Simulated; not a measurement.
A periodic model of amorphous B$_{40}$C$_{8}$H$_{12}$: The frame is taken from the quench, at a set temperature of 300 K (mean kinetic temperature of the stretch 468 K), run with the CHGNet potential and a short-range wall. The volume is set by the preparation, not predicted. It is a model cell: composition and starting density were chosen by hand, and all elements were melted together. Levels lie close to the Fermi energy in this frame, and no moments were tried. The stretch lasted under a few ps.

```xyz
60
Lattice="7.9301 0.0000 0.0000 0.0000 7.9301 0.0000 0.0000 0.0000 7.9301" Properties=species:S:1:pos:R:3 pbc="T T T"
B      6.2365     7.0810     2.7493
B      1.1203     3.4595     5.6002
B      0.6790     4.6946     3.0330
B      6.8499     7.0644     4.3764
B      1.9825     6.9407     2.3402
B      1.8053     2.9155     0.7916
B      2.7425     2.7816     6.0658
B      2.4968     0.1687     1.0946
B      5.1652     0.0315     4.4331
B      6.0195     4.3515     4.4598
B      3.1410     5.5646     1.8773
B      0.3131     0.9422     6.5340
B      6.4579     2.5818     4.8099
B      4.3922     4.2938     4.2823
B      4.8574     3.6653     7.0849
B      5.8140     6.9941     5.8103
B      0.0498     0.1568     3.6083
B      3.0062     1.1858     6.7909
B      7.0379     5.5517     5.3915
B      0.6525     5.9995     4.2606
B      1.7910     5.7515     7.3792
B      1.7754     7.4205     7.5632
B      2.2215     2.4315     4.4338
B      0.9773     5.2384     5.8826
B      5.5337     4.5357     2.8872
B      2.3485     4.3355     6.7705
B      2.2122     4.5315     0.5654
B      0.1001     2.1273     4.3073
B      4.9920     1.8076     4.6808
B      0.7588     7.3407     1.0600
B      4.5099     7.3887     2.9160
B      1.4814     0.7682     4.8508
B      7.7763     4.2378     6.7570
B      6.8847     5.5221     3.4712
B      7.6483     2.4780     6.1193
B      3.7539     4.0279     5.8179
B      6.2011     3.6380     6.1661
B      7.4142     0.2602     1.8096
B      1.2533     5.5356     1.5657
B      6.6692     6.9165     7.2782
C      3.7122     2.8002     4.7435
C      3.8882     4.5299     2.8452
C      1.0444     3.3137     3.7694
C      1.4302     7.3762     3.8787
C      2.6242     1.7284     1.4179
C      1.7638     0.4871     6.3865
C      3.4654     7.0371     1.8181
C      7.8231     7.7262     7.6491
H      3.9101     7.3223     4.0961
H      4.0207     0.8509     7.1876
H      3.3808     3.5468     2.5646
H      3.6480     1.8874     1.2430
H      7.8019     4.3493     7.9112
H      4.6031     3.5163     0.3065
H      4.8337     6.2956     6.0578
H      0.6105     2.7874     0.9087
H      2.4807     2.0083     2.5196
H      6.0100     6.4148     0.2252
H      5.9773     3.7505     1.9745
H      6.8469     1.1527     1.2914
```

Method: PBE, scalar-relativistic without spin-orbit coupling (plane waves to 420 eV, PAW). Sampling: one k-point at (1/4, 1/4, 1/4); Fermi-Dirac width 0.05 eV; no spin polarisation. One k-point is coarse where levels lie close to the Fermi energy, as here: forces can move by some tenths of an eV/Å on a denser mesh.

**Question.** What static pressure (without the ions' kinetic part) does the frame have on this sampling and cutoff?

**Answer.** -0.26 GPa

**Question.** What forces act on the atoms?

**Answer.** 
```csv
atom,Fx,Fy,Fz
B1,0.82,0.36,1.10
B2,-0.20,0.04,-0.01
B3,0.21,-0.70,-0.70
B4,-1.16,-0.67,0.77
B5,-1.81,0.25,2.67
B6,-0.10,-0.48,0.85
B7,-1.12,-1.02,0.99
B8,0.01,0.21,0.90
B9,0.07,-0.15,-0.31
B10,2.01,-0.38,2.07
B11,0.02,-1.02,0.46
B12,-0.68,0.63,2.03
B13,-1.17,0.43,0.53
B14,-1.25,0.07,-1.86
B15,-0.25,0.88,0.09
B16,0.28,-0.65,0.54
B17,-0.40,1.72,0.69
B18,-0.50,1.60,-0.45
B19,0.04,0.16,0.07
B20,-0.31,0.68,2.01
B21,-0.27,0.98,0.47
B22,-0.80,-1.23,-0.91
B23,-2.00,-0.29,-1.13
B24,-0.72,-0.45,-0.34
B25,0.28,-1.60,-1.89
B26,0.49,-0.58,-1.55
B27,0.01,0.87,-0.01
B28,0.25,-0.81,0.03
B29,-0.61,-1.00,-0.49
B30,1.40,-0.30,-0.59
B31,0.24,0.01,-0.79
B32,0.13,-0.22,-2.12
B33,-1.10,-0.68,-1.34
B34,0.73,0.61,0.78
B35,-0.61,0.67,-1.07
B36,1.92,1.12,1.39
B37,1.50,-0.41,-1.28
B38,-1.36,-0.50,0.00
B39,0.71,-1.10,0.26
B40,-2.59,-0.18,-0.61
C41,1.54,-1.66,0.91
C42,-1.61,0.43,-1.63
C43,0.07,0.93,0.49
C44,0.16,-1.13,-2.60
C45,-0.63,0.13,-0.27
C46,0.17,0.32,-0.77
C47,1.09,1.80,0.24
C48,2.53,0.84,1.71
H49,0.84,0.03,0.03
H50,1.33,-0.50,0.43
H51,1.05,1.18,0.11
H52,1.96,0.54,0.00
H53,-0.06,-0.11,0.55
H54,0.17,-0.12,-0.01
H55,0.17,0.29,-0.60
H56,0.05,-0.02,-0.43
H57,-0.15,-0.80,-0.80
H58,0.08,-0.28,-0.03
H59,-0.55,0.49,1.02
H60,-0.34,0.76,0.37
```
(forces in eV/Å)
